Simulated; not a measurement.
The reference is Bi2Te3 in the Bi2Te3 type structure (space group R-3m, No. 166; a = 4.387 Å, c = 30.286 Å (hexagonal axes)).

Structures relaxed with PBE-D3(BJ) (PAW, no SOC).

Base:

Simulated powder pattern, Co Kα, λ = 1.79026 Å (kinematic, ideal powder, no thermal factors, no anomalous dispersion; the 8 strongest lines at most, above 2 %, up to 2θ = 90°):

```
2θ (°)  I/Imax (%)       hkl
------  ----------  --------
32.30          100     (015)
44.42           39  (1 0 10)
48.17           35     (110)
59.19           19     (205)
67.59           12  (0 2 10)
74.11           16  (1 1 15)
79.68           17     (125)
87.24           13  (2 1 10)
```

Modification: a fraction x = 0.25 of the Bi sites is given to Sb, ordered in a cell of 10 atoms (starting symmetry R3m) and fully relaxed.

Starting cell:

```xyz
10
Lattice="-4.3634 0.0000 0.0000 -2.1817 -3.7788 0.0000 -2.1817 -1.2596 20.0815" Properties=species:S:1:pos:R:3 pbc="T T T"
Sb    -6.5452    -3.7788    12.0533
Bi    -2.1817    -1.2596     2.0125
Bi    -6.5452    -3.7788    18.0690
Bi    -2.1817    -1.2596     8.0282
Te     0.0000     0.0000     0.0000
Te    -4.3634    -2.5192    10.0408
Te    -6.5452    -3.7788     6.3060
Te    -4.3634    -2.5192    16.3468
Te    -4.3634    -2.5192     3.7348
Te    -2.1817    -1.2596    13.7756
```

After the change:

Simulated powder pattern, Co Kα, λ = 1.79026 Å (kinematic, ideal powder, no thermal factors, no anomalous dispersion; the 8 strongest lines at most, above 2 %, up to 2θ = 90°):

```tsv
2θ (°)	d (Å)	I/Imax (%)	hkl
32.48	3.200	100	(1 0 10)
44.63	2.357	39	(0 1 20)
48.50	2.179	35	(110)
59.59	1.801	19	(0 2 10)
68.02	1.600	12	(2 0 20)
74.53	1.478	15	(1 1 30)
80.28	1.388	17	(2 1 10)
87.89	1.290	13	(1 2 20)
```

The indices refer to each structure's own conventional cell; one index is shown for lines that coincide. The space group is now R3m (No. 160).

These are small ordered cells, not random alloys; other orderings at the same x differ. Stability against distortions was not tested.
